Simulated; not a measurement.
TMG on Si(100)-2x1:H with two SH

Surface: Si(100) 2x1 dimer surface, one row of 4 dimers, 5 layers, bottom layer H-capped and fixed, every top atom capped by H; cell 7.7 x 15.3 Å; two neighbouring H replaced by SH; about 5 Å thick over the host's atoms, 24 atoms held; the lower dihydride is canted and the layers over it are shifted sideways by a few tenths of an Å, alike in all states. All values below come from PBE-D3(BJ) (plane waves to 420 eV, PAW). Sampling: 2x1x1 k points. The slab states were run without spin polarisation. Results hold for this slab, coverage and mesh. Electronic energies at 0 K: ends relaxed, saddle points by climbing-image NEB or a search from the band's top, no zero-point energy. The saddle order is not shown. The ends were relaxed from one prepared geometry each.

1. The surface fragment of TMG exchanges a second ligand with a neighbouring S-H group, starting from the surface left by an earlier step (TMG exchanges a ligand with a surface S-H group and alkane forms), after CH4 has left: barrier 1.20 eV forward and 1.79 eV back, reaction energy -0.59 eV (the top comes from a saddle search started at the highest image of an unfinished band). Moving CH4 into the gas changes the energy by +0.14 eV.
2. H2S attacks the fragment of TMG (twice exchanged) and alkane forms, starting from the surface left by an earlier step (the surface fragment of TMG exchanges a second ligand with a neighbouring S-H group), after CH4 has left: barrier 0.88 eV forward and 1.60 eV back, reaction energy -0.72 eV. The reagent first adsorbs with -0.48 eV. Moving CH4 into the gas changes the energy by +0.16 eV.

A negative sign marks an exothermic change. Adsorption energies are against the free molecule and the surface state that the step starts from.

The earlier step that step 1 starts from:
- TMG exchanges a ligand with a surface S-H group and alkane forms: barrier 0.67 eV forward and 1.88 eV back, reaction energy -1.21 eV. In the end state Ga also touches the S of the neighbouring S-H group.

Here TMG is trimethylgallium.
